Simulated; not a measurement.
## Ce: pressure series

The reference is Ce in the fcc (Cu type) structure (space group Fm-3m, No. 225; a = 4.664 Å).

Cell and atoms are relaxed at each pressure.

All numbers come from r2SCAN, no spin-orbit coupling.

```csv
pressure (GPa),volume per atom (Å³/atom)
-2,26.693
-1,25.976
0,25.365
0.3,25.199
0.7,24.978
1.5,?
5,23.146
7.5,22.342
10,21.670
```

Q: Fit the third-order Birch–Murnaghan form P(V) = (3B₀/2)[(V₀/V)^(7/3) − (V₀/V)^(5/3)]·[1 + (3/4)(B₀′ − 4)((V₀/V)^(2/3) − 1)] (squares taken in P) to the rows shown and predict the withheld row.

A: Least squares on the printed values gives V₀ = 25.366 Å³/atom, B₀ = 44.2 GPa, B₀′ = 4.6; this predicts 24.577 Å³/atom, and the run gives 24.575 Å³/atom, 0.002 lower.

Open 4f shells without U are poorly described, and the f state was not checked. Load acts through the strain it causes; cell and atoms are relaxed under it. No phonon test of stability was made. Competing high-pressure phases were not computed. Starting moments died away, wholly or in part, for the base; another magnetic solution may exist. All final runs are without spin polarisation.
